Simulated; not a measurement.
Base system: YN in the rock salt structure (space group Fm-3m, No. 225; a = 4.8562 Å). Axes: x, y, z lie along the cube axes.

Structures relaxed with PBEsol, scalar-relativistic without spin-orbit coupling.

Base:

Simulated powder pattern, Cu Kα, λ = 1.54184 Å (kinematic, ideal powder, no thermal factors, no anomalous dispersion; the 8 strongest lines at most, above 2 %, up to 2θ = 90°):

| 2θ (°) | I/Imax (%) | hkl |
|---|---|---|
| 31.92 | 100 | (111) |
| 37.02 | 93 | (200) |
| 53.36 | 61 | (220) |
| 63.54 | 44 | (311) |
| 66.72 | 20 | (222) |
| 78.84 | 9.3 | (400) |
| 87.57 | 20 | (331) |

After one change:

Simulated powder pattern, Cu Kα, λ = 1.54184 Å (kinematic, ideal powder, no thermal factors, no anomalous dispersion; the 8 strongest lines at most, above 2 %, up to 2θ = 90°):

| 2θ (°) | I/Imax (%) |
|---|---|
| 31.81 | 100 |
| 36.64 | 32 |
| 37.02 | 61 |
| 53.08 | 41 |
| 53.36 | 20 |
| 62.97 | 15 |
| 63.48 | 29 |
| 66.48 | 20 |

### Question
Which change produced these results?
A. uniaxial strain ε_zz = +1.00 %
B. uniaxial strain ε_zz = +0.50 %
C. uniaxial strain ε_zz = +1.50 %
D. uniaxial strain ε_zz = −0.50 %

### Answer
A, uniaxial strain ε_zz = +1.00 %. Its volume per atom is 14.46 Å³ against 14.31 Å³, and its space group is I4/mmm (No. 139).

No phonon test of stability was made. All final runs are without spin polarisation.
